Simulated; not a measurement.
Band offset of GaAs/ZnSe (110) on Ge by the potential line-up, from a (110) superlattice of 11 layers of GaAs and 5 of ZnSe (both in the zinc blende type), in-plane lattice that of Ge; the cell holds Ga11As11Zn5Se5; the substrate's cell, relaxed on its own mesh, departs from cubic by 0.3 %. Offsets are the edge of ZnSe less that of GaAs.

Methods: PBE (plane waves to 420 eV, PAW); HSE06 (plane waves to 420 eV, PAW). Geometries and values that name no level are of the first. Spin–orbit coupling is left out; PBE gaps are too small against experiment. Its k-point mesh 8×6×1, Fermi–Dirac width 0.01 eV. HSE06 ran on meshes of its own (5×4×5); its edges and gaps are taken over the mesh and over extra points off it, mostly where PBE has its edges.

```csv
quantity (eV),GaAs,ZnSe
valence edge over the bulk's mean potential (HSE06),1.178,0.712
conduction edge over the same (HSE06),2.142,2.915
```

In the superlattice the mean electrostatic potential energy in ZnSe lies -0.498 eV against that in GaAs (PBE).

Problem. Work out the offsets and the type of alignment.

Solution. Valence: 0.712 − (1.178) + (-0.498) = -0.96 eV. Conduction: 2.915 − (2.142) + (-0.498) = +0.28 eV. The junction is type I (straddling).
